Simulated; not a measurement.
Unnamed-code run on BeO (P1, 8 atoms in the cell): self-consistent single point.

Computed with PBE, PAW files (plane waves; the unnamed code).

The change in words: atoms moved at random. Reference geometry:
```
BeO
1.0
    2.74366     0.00000     0.00000
   -1.37183     2.37608     0.00000
    0.00000     0.00000     8.98205
Be O
4 4
Cartesian
  0.00000   0.00000   0.00000
  0.00000   0.00000   4.49103
  1.37183   0.79203   6.73816
  0.00000   1.58406   2.24713
  0.00000   0.00000   7.29486
  0.00000   0.00000   2.80384
  1.37183   0.79203   5.05950
  0.00000   1.58406   0.56847
```

Reference input (self-consistent single point, DFT, PBE, plane waves, PAW files): kpoints.mp_grid.grid = 7 7 2; hamiltonian.xc = pbe; hamiltonian.pseudopotentials = {kind: paw} (an earlier, softer set of the program's PAW files); scf.occupations.method = gaussian; scf.occupations.width = 0.02 Ry. This run's input differs from it in these lines:

Unnamed-code input:
```diff
@@ -6,10 +6,10 @@
   atoms:
-    - { symbol: Be, position: [0.000000, 0.000000, 0.000000] }
-    - { symbol: Be, position: [0.000000, 0.000000, 0.500000] }
-    - { symbol: Be, position: [0.666667, 0.333333, 0.750180] }
-    - { symbol: Be, position: [0.333333, 0.666667, 0.250180] }
-    - { symbol: O, position: [0.000000, 0.000000, 0.812160] }
-    - { symbol: O, position: [0.000000, 0.000000, 0.312160] }
-    - { symbol: O, position: [0.666667, 0.333333, 0.563290] }
-    - { symbol: O, position: [0.333333, 0.666667, 0.063290] }
+    - { symbol: Be, position: [0.000171, 0.008290, -0.004000] }
+    - { symbol: Be, position: [0.016841, 0.034243, 0.499567] }
+    - { symbol: Be, position: [0.658192, 0.317811, 0.755046] }
+    - { symbol: Be, position: [0.326796, 0.643270, 0.245486] }
+    - { symbol: O, position: [0.002433, -0.005406, 0.812423] }
+    - { symbol: O, position: [-0.028055, -0.023179, 0.320588] }
+    - { symbol: O, position: [0.679863, 0.357468, 0.563749] }
+    - { symbol: O, position: [0.343759, 0.667503, 0.058401] }
 kpoints:
```

Output, abridged:

```
SCF iter   1: F=—  HF=-2654.396595 eV  |F-HF|=—  |Δ(HF+E_count)|=         —  Δρ=1.18e-1  dr2=7.60e0  ethr=3.10e-3  ⟨swp⟩=5.9  Hψ=5995  notcnv=0
all-band conjugate gradients solve this SCF's bands
preconditioner: auto → none
SCF iter   2: F=—  HF=-2652.492224 eV  |F-HF|=—  |Δ(HF+E_count)|=    1.90e0  Δρ=3.31e-2  dr2=4.03e-1  ethr=3.10e-3  ⟨swp⟩=2.0  Hψ=2625  notcnv=0  defer=175
   [... lines left out ...]
SCF iter   5: F=—  HF=-2652.533997 eV  |F-HF|=—  |Δ(HF+E_count)|=   7.50e-6  Δρ=4.24e-4  dr2=4.28e-5  ethr=1.72e-6  ⟨swp⟩=2.0  Hψ=1637  notcnv=0  defer=175
SCF iter   6: F=—  HF=-2652.534007 eV  |F-HF|=—  |Δ(HF+E_count)|=   9.77e-6  Δρ=6.23e-5  dr2=9.68e-7  ethr=1.34e-7  ⟨swp⟩=2.0  Hψ=1816  notcnv=0  defer=175
SCF iter   7: F=—  HF=-2652.534008 eV  |F-HF|=—  |Δ(HF+E_count)|=   6.50e-7  Δρ=1.51e-5  dr2=1.14e-7  ethr=3.13e-10  ⟨swp⟩=11.3  Hψ=6584  notcnv=0
SCF iter   8: F=-2652.534008 eV  HF=-2652.534008 eV  |F-HF|=8.32e-11  |Δ(HF+E_count)|=   2.37e-8  Δρ=2.86e-6  dr2=2.85e-9  ethr=3.13e-10  ⟨swp⟩=4.0  Hψ=3586  notcnv=0
SCF 1 converged in 8 iterations: F = -2652.534008 eV  dr2 = 2.85e-9
Free energy (F): -2652.534008 eV
Internal energy: -2652.534008 eV  (E = F + TS)
E sigma→0 (E₀):  -2652.534008 eV
Fermi energy:    8.891544 eV
--- Forces (eV/Å), atoms counted from 1 ---
  atom   1  Be     0.29667418    -0.18658903     0.22723770
  atom   2  Be    -0.02945054    -0.38632553     0.80388357
  atom   3  Be     0.14766924     0.37498886    -1.25015587
  atom   4  Be    -0.27551163     0.10019616     1.18342750
  atom   5  O     -0.18387524    -0.08478232     0.47233015
  atom   6  O      0.41579326     0.33208020    -2.19614304
  atom   7  O     -0.05970615    -0.13312225     0.35359055
  atom   8  O     -0.31159238    -0.01644411     0.40581883
--- Stress (GPa, compression-positive) ---
       -7.775695       0.143830      -0.045979
        0.143803      -7.441476       0.270594
       -0.045977       0.270624      -8.541654
  P = ⅓ Tr σ = -7.9196 GPa (-79.196 kbar)
  The stress holds the Pulay correction. Without it, at fixed plane waves, as pw.x and ABINIT print it: P = -8.4078 GPa
```

The run converged in 8 iterations. Against the reference run the free energy rises by 25.5 meV/atom, the pressure goes from -8.45 to -7.92 GPa, the largest force goes from 0.210 to 2.260 eV/Å and the gap on the mesh goes from 6.970 to 6.294 eV.

The starting cell was generated: these elements placed on a structure prototype, without a prior relaxation; it need not be a known phase or ordering of this composition. Its lattice was rescaled by a random factor within 2.5 % of one. For this run, on top of that: atoms moved at random. With a pressure of about -8 GPa the cell is away from its equilibrium volume at this level. Forces in this geometry exceed 1 eV/Å. The unnamed code's pressure includes its estimate of the finite-basis (Pulay) stress.
